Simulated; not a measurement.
MgSe under load (space group Immm), r2SCAN with spin-orbit coupling, rigid bands. Condition of this run: uniaxial stress along [110] of -2 GPa (compression positive) (the target of the relaxation). Band gap 2.20 eV, N_c = 5.05e18 cm⁻³ and N_v = 1.81e19 cm⁻³ at 300 K, conductivity masses along x (a = (0.03, 2.76, 2.72) Å; b = (2.76, 0.03, 2.72) Å; c = (2.79, 2.79, 0.00) Å) of 0.272 mₑ (electrons) and 0.555 mₑ (holes). Take k_BT = 0.02585 eV.

Question: What thermal injection velocity √(2k_BT/πm) limits a ballistic channel along the direction named?

Answer: 1.03e7 cm/s for electrons and 7.22e6 cm/s for holes, a ratio of √(m_h/m_e) = 1.43, for dilute carriers.

Question: A film of it is 2 nm thick, with its normal along the direction named. Estimate the confinement energies in an infinite well.

Answer: ħ²π²/(2m t²) = 0.376 eV·nm²/(m/mₑ × t²) gives 346 meV for electrons and 169 meV for holes, so the gap would widen to about 2.71 eV. Finite barriers and nonparabolic bands lower this, and with several valleys or bands the heaviest mass along the normal sets the lowest level, not this average.

Question: What built-in voltage has an abrupt junction with N_A = 1e17 and N_D = 1e17 cm⁻³, all dopants ionised?

Answer: V_bi = E_g/e − (k_BT/e) ln(N_c N_v/(N_A N_D)) = 2.20 − 0.02585 × 9.12 = 1.96 V, for the computed gap.

Rigid bands with the computed gap; masses take one relaxation time for all states.
